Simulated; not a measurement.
Start from Be₂C (space group Fm-3m, No. 225; a = 4.311 Å). Axes: x, y, z lie along the cube axes.

Level of theory: PBEsol/PAW, no spin-orbit coupling.

Modification: an isotropic linear strain of −1.50 %; the atoms relax in the strained cell.

Problem. Predict the stress tensor and what it implies for the stiffness.

Solution. Stress of the strained cell less that of the base (GPa, compression positive):
```
  10.10    0.00    0.00
   0.00   10.10    0.00
   0.00    0.00   10.10
```

Then B = −ΔP/(ΔV/V₀) with ΔV/V₀ = -0.0443 gives secant stiffness values (nonlinear terms included at this strain): B ≈ 228 GPa.

As a check, the harmonic strain energy −½ V₀ Δσ:ε is 9.5 meV/atom; the computed energy rise is 9.0 meV/atom.

No phonon test of stability was made.
